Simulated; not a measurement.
**Na2S: strain along the normal**

Na2S (antifluorite, Fm-3m, 22.900 Å³/atom at rest) under an equal strain ε in the (001) plane with the normal axis free, as in a coherent film. PBEsol in a plane-wave DFT program (PAW, default set), 420 eV, 9×9×9 Γ-centred mesh, Fermi-Dirac smearing 0.05 eV; ions are relaxed within the symmetry of each cell.

Here s stands for strain and y for normal strain.

```
strain (%)  normal strain (%)
----------  -----------------
-3.00                       ?
-1.50                    0.93
-1.00                    0.62
-0.50                    0.29
0.00                     0.00
0.50                    -0.27
1.00                    -0.57
1.50                    -0.85
```

Using a straight line, estimate the missing y at s = -3.00 from the other rows, showing the fit.

Means: s 0, y 0.021. About the means, the sum of products is -4.1400 and the sum of squares of s is 7.0000; the slope is their ratio. Least squares gives y = 0.021 - 0.5914·s. Residuals (row less fit): 0.022, 0.008, -0.027, -0.021, 0.005, 0.000, 0.016; standard error 0.020 (degrees of freedom: 5). The slope, -0.59 ± 0.01, is the elastic response of the normal axis, −2C12/C11 for this plane. At the withheld row, y = 0.021 - 0.5914 × (-3.0) = 1.795%. The calculation gives 1.90%, 0.105% above the prediction (3.8 % of the range of y in the table). The row lies outside the fitted rows, so this is an extrapolation. From the scatter of the fitted rows alone, a prediction at this place has a standard error of 0.031%, so the miss is 3.4 times that.

One order more, fitted to all 13 runs of the series, follows each within 0.02, so the miss is the next term of a smooth law. Rows are the converged runs of the series near zero and its far end; series whose fitted rows scatter by over a few per cent of the range, as at a crossing or softening among them, aren't shown in this form. Most that stay on the fit to the last digits aren't either.
